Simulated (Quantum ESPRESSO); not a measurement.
## Quantum ESPRESSO run on CuInS₂ (I-42d, 8 atoms in the cell): self-consistent single point

Method of the run: PBE, PSlibrary PAW (PBE) pseudopotentials (plane waves; Quantum ESPRESSO).

This input was run:

```fortran
&CONTROL
 calculation = 'scf',
 prefix = 'pwscf',
 outdir = './out',
 pseudo_dir = './',
 tprnfor = .true.,
 tstress = .true.,
/
&SYSTEM
 ibrav = 0,
 nat = 8,
 ntyp = 3,
 ecutwfc = 50,
 ecutrho = 300,
 occupations = 'smearing',
 smearing = 'gauss',
 degauss = 0.00147,
/
&ELECTRONS
 conv_thr = 1e-10,
 mixing_beta = 0.3,
/
ATOMIC_SPECIES
In   114.8180  In.pbe-dn-kjpaw_psl.1.0.0.UPF
Cu    63.5460  Cu.pbe-dn-kjpaw_psl.1.0.0.UPF
S     32.0600  S.pbe-n-kjpaw_psl.1.0.0.UPF
ATOMIC_POSITIONS {angstrom}
In    0.000000000    0.000000000    5.593382000
In    2.774076000    0.000000000    2.796691000
Cu    0.000000000    0.000000000    0.000000000
Cu    0.000000000    2.774076000    2.796691000
S     1.498001040    1.387038000    6.991727500
S     4.161114000    1.276074960   -1.398345500
S     1.276074960    1.387038000    1.398345500
S    -1.387038000    1.498001040    4.195036500
K_POINTS {automatic}
4 4 4  0 0 0
CELL_PARAMETERS {angstrom}
  -2.774076000     2.774076000     5.593382000
   2.774076000    -2.774076000     5.593382000
   2.774076000     2.774076000    -5.593382000
```

Output, abridged:

```
     file In.pbe-dn-kjpaw_psl.1.0.0.UPF: wavefunction(s)  5S 5P 4D renormalized
     file Cu.pbe-dn-kjpaw_psl.1.0.0.UPF: wavefunction(s)  4S 3D renormalized
     file S.pbe-n-kjpaw_psl.1.0.0.UPF: wavefunction(s)  3S 3P renormalized
     Message from routine setup:
     using ibrav=0 with symmetry is DISCOURAGED, use correct ibrav instead
     G-vector sticks info
     --------------------
     sticks:   dense  smooth     PW     G-vecs:    dense   smooth      PW
     Sum        3735    2491    793               101939    55515    9903

     bravais-lattice index     =            0
     lattice parameter (alat)  =      12.9107  a.u.
     unit-cell volume          =    1161.8974 (a.u.)^3
     number of atoms/cell      =            8
     number of atomic types    =            3
     number of electrons       =        72.00
     number of Kohn-Sham states=           43
     kinetic-energy cutoff     =      50.0000  Ry
     charge density cutoff     =     300.0000  Ry
     scf convergence threshold =      1.0E-10
     mixing beta               =       0.3000
     number of iterations used =            8  plain     mixing
     Exchange-correlation= SLA  PW   PBX  PBC
                           (   1   4   3   4   0   0   0)

     crystal axes: (cart. coord. in units of alat)
               a(1) = (  -0.406039   0.406039   0.818697 )
               a(2) = (   0.406039  -0.406039   0.818697 )
               a(3) = (   0.406039   0.406039  -0.818697 )

     reciprocal axes: (cart. coord. in units 2 pi/alat)
               b(1) = (  0.000000  1.231410  0.610726 )
               b(2) = (  1.231410  0.000000  0.610726 )
               b(3) = (  1.231410  1.231410  0.000000 )

     ./In.pbe-dn-kjpaw_psl.1.0.0.UPF
     Pseudo is Projector augmented-wave + core cor, Zval = 13.0
     Shape of augmentation charge: PSQ
     Using radial grid of 1241 points,  6 beta functions with:
     Q(r) pseudized with 0 coefficients

     ./Cu.pbe-dn-kjpaw_psl.1.0.0.UPF
     Pseudo is Projector augmented-wave + core cor, Zval = 11.0
     Shape of augmentation charge: PSQ
     Using radial grid of 1199 points,  6 beta functions with:
     Q(r) pseudized with 0 coefficients

     ./S.pbe-n-kjpaw_psl.1.0.0.UPF
     Pseudo is Projector augmented-wave + core cor, Zval =  6.0
     Shape of augmentation charge: PSQ
     Using radial grid of 1151 points,  6 beta functions with:
     Q(r) pseudized with 0 coefficients

     atomic species   valence    mass     pseudopotential
     In               13.00   114.81800     In( 1.00)
     Cu               11.00    63.54600     Cu( 1.00)
     S                 6.00    32.06000     S ( 1.00)

      8 Sym. Ops. (no inversion) found ( 4 have fractional translation)

   Cartesian axes

     site n.     atom                  positions (alat units)
         1        In     tau(   1) = (   0.0000000   0.0000000   0.8186974  )
         2        In     tau(   2) = (   0.4060386   0.0000000   0.4093487  )
         3        Cu     tau(   3) = (   0.0000000   0.0000000   0.0000000  )
         4        Cu     tau(   4) = (   0.0000000   0.4060386   0.4093487  )
         5        S      tau(   5) = (   0.2192608   0.2030193   1.0233717  )
         6        S      tau(   6) = (   0.6090578   0.1867777  -0.2046743  )
         7        S      tau(   7) = (   0.1867777   0.2030193   0.2046743  )
         8        S      tau(   8) = (  -0.2030193   0.2192608   0.6140230  )

     number of k points=    13  Gaussian smearing, width (Ry)=  0.0015
                       cart. coord. in units 2pi/alat
        k(    1) = (   0.0000000   0.0000000   0.0000000), wk =   0.0312500
        k(    2) = (   0.3078525   0.3078525   0.0000000), wk =   0.1250000
        k(    3) = (  -0.6157051  -0.6157051   0.0000000), wk =   0.0625000
   [... 10 lines left out ...]

     Dense  grid:   101939 G-vectors     FFT dimensions: (  72,  72,  72)

     Smooth grid:    55515 G-vectors     FFT dimensions: (  60,  60,  60)

     Initial potential from superposition of free atoms

     starting charge      71.9922, renormalised to      72.0000

     Self-consistent Calculation

     iteration #  1     ecut=    50.00 Ry     beta= 0.30
     Davidson diagonalization with overlap
     ethr =  1.00E-02,  avg # of iterations =  4.1

     Threshold (ethr) on eigenvalues was too large:
     Diagonalizing with lowered threshold

     Davidson diagonalization with overlap
     ethr =  5.42E-04,  avg # of iterations =  2.0

     total energy              =   -1513.13009607 Ry
     estimated scf accuracy    <       0.35926554 Ry

     iteration #  2     ecut=    50.00 Ry     beta= 0.30
     Davidson diagonalization with overlap
     ethr =  4.99E-04,  avg # of iterations =  2.9

     total energy              =   -1513.16032246 Ry
     estimated scf accuracy    <       0.07873959 Ry

     iteration #  3     ecut=    50.00 Ry     beta= 0.30
     Davidson diagonalization with overlap
     ethr =  1.09E-04,  avg # of iterations =  6.4

     total energy              =   -1513.17101184 Ry
     estimated scf accuracy    <       0.03020440 Ry

   [... 9 blocks of this kind left out ...]

     iteration # 13     ecut=    50.00 Ry     beta= 0.30
     Davidson diagonalization with overlap
     ethr =  1.24E-12,  avg # of iterations =  5.4

     total energy              =   -1513.17342587 Ry
     estimated scf accuracy    <          1.5E-09 Ry

     iteration # 14     ecut=    50.00 Ry     beta= 0.30
     Davidson diagonalization with overlap
     ethr =  1.24E-12,  avg # of iterations =  2.0

     End of self-consistent calculation

          k = 0.0000 0.0000 0.0000 (  7011 PWs)   bands (ev):

    -7.9776  -7.9761  -7.9761  -7.6539  -7.6293  -7.6293  -7.5454  -7.5450
    -7.5184  -7.5050  -6.8431  -5.1410  -5.1097  -5.1097   0.4604   1.4042
     2.3104   2.7985   2.8845   3.2496   3.2496   3.6567   3.6567   4.0860
     4.0860   4.1456   5.5236   5.5342   5.6489   5.9143   5.9143   5.9262
     6.0478   7.2956   7.2956   7.3390   7.4337   9.4841   9.8450  11.3401
    11.3401  12.2214  12.2746

          k = 0.3079 0.3079 0.0000 (  6957 PWs)   bands (ev):

    -8.0014  -7.9911  -7.9437  -7.7139  -7.6496  -7.6368  -7.5374  -7.5344
    -7.5176  -7.5084  -6.4437  -5.3429  -5.2884  -5.1361   0.6206   1.1153
     2.0605   2.7102   2.7996   3.2597   3.5791   3.6749   3.8184   3.8769
     4.1757   4.2303   5.6157   5.6858   5.7527   5.7781   5.9505   6.2074
     6.2225   6.3796   6.8771   7.1779   8.8711   9.7542  10.5423  11.0503
    11.4771  11.6362  12.1960

   [... 11 blocks of this kind left out ...]

     the Fermi energy is     7.3864 ev

!    total energy              =   -1513.17342587 Ry
     estimated scf accuracy    <          2.2E-11 Ry
     smearing contrib. (-TS)   =      -0.00000010 Ry
     internal energy E=F+TS    =   -1513.17342578 Ry

     The total energy is F=E-TS. E is the sum of the following terms:
     one-electron contribution =    -214.48395511 Ry
     hartree contribution      =     172.43974195 Ry
     xc contribution           =    -202.37687667 Ry
     ewald contribution        =    -359.30928349 Ry
     one-center paw contrib.   =    -909.44305246 Ry

     convergence has been achieved in  14 iterations

     Forces acting on atoms (cartesian axes, Ry/au):

     atom    1 type  1   force =     0.00000000    0.00000000   -0.00000000
     atom    2 type  1   force =    -0.00000000   -0.00000000   -0.00000000
     atom    3 type  2   force =     0.00000000   -0.00000000    0.00000000
     atom    4 type  2   force =    -0.00000000   -0.00000000   -0.00000000
     atom    5 type  3   force =     0.02164760    0.00000000    0.00000000
     atom    6 type  3   force =     0.00000000   -0.02164760   -0.00000000
     atom    7 type  3   force =    -0.02164760    0.00000000    0.00000000
     atom    8 type  3   force =     0.00000000    0.02164760    0.00000000

     Total force =     0.043295     Total SCF correction =     0.000002

          total   stress  (Ry/bohr**3)                   (kbar)     P=        9.52
   0.00006997   0.00000000   0.00000000           10.29        0.00        0.00
   0.00000000   0.00006997   0.00000000            0.00       10.29        0.00
  -0.00000000  -0.00000000   0.00005421           -0.00       -0.00        7.98

   JOB DONE.
```

The run converged in 14 iterations.

The starting cell has typed, rounded lattice constants, without a prior relaxation at this level. Its lattice was rescaled by a random factor within 2.5 % of one. Spin polarisation is off.

Cost on one core of a shared machine: roughly 3 min.
